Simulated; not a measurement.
## Element substitutions in Y

The reference is Y in the hcp (Mg type) structure (space group P6_3/mmc, No. 194; a = 3.683 Å, c = 5.698 Å).

Each row replaces one element on all its sites; cell and atoms are relaxed.

Method: r2SCAN, PAW, cutoff 500 eV, no spin-orbit coupling.

```json
[
 {"case": "base", "shortest interatomic distance": "3.555 Å", "density": "4.41 g/cm³", "c/a ratio": "1.547"},
 {"case": "Y → Yb", "shortest interatomic distance": "3.656 Å", "density": "8.23 g/cm³", "c/a ratio": "1.650"},
 {"case": "Y → La", "shortest interatomic distance": "3.735 Å", "density": "6.07 g/cm³", "c/a ratio": "1.581"},
 {"case": "Y → Gd", "shortest interatomic distance": "?", "density": "?", "c/a ratio": "?"}
]
```

### Question
Complete the table.

### Answer

- Y → Gd, shortest interatomic distance: 3.625 Å
- Y → Gd, density: 7.71 g/cm³
- Y → Gd, c/a ratio: 1.624

Gd was run ferromagnetic, which is also the order of the real metal at low temperature. The state of the 4f shell was not checked for lower solutions. Whether these cells are dynamically stable was not tested. Starting moments died away, wholly or in part, for Y → Yb; another magnetic solution may exist. Spin-polarised in the final run: Gd; the other runs are not. At room temperature and ambient pressure, Yb is fcc and La double hcp, so their hcp cells here are hypothetical under those conditions. The computed Yb is also much denser than the real, divalent metal, so its row is no guide to real Yb.
